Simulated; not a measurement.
Surface energy of the (21-33) surface of hcp Re in its 1x1 cell, outermost plane spacing 0.13 Å in the ideal cut, worked from total energies, which count from the potentials' own zero.

Level of theory: r2SCAN, at the PBE geometry (plane waves to 500 eV, PAW).

Set-up: 28 atoms, 10.2 Å thick at the start (thin: gaps and levels are the slab's own); mesh 7x5x1; 0.1 eV smearing; dipole correction on; single point; on the structure that PBE left under its start's symmetry; no spin, no spin-orbit, no U.

```csv
quantity,value
"slab, Re28",-304644.6994 eV
"bulk cell, Re2, on the slab's in-plane mesh",-21761.6152 eV
area of one face,38.518 Å²
```

Task: What surface energy follows, as the mean over the slab's two faces?

Result: the slab holds N = 14 bulk cells, so E(slab) − N·E(bulk) = 17.913 eV. Divided by 2A = 77.04 Å² this is 232.5 meV/Å², and with 1 eV/Å² = 16.02 J/m², γ = 3.73 J/m².
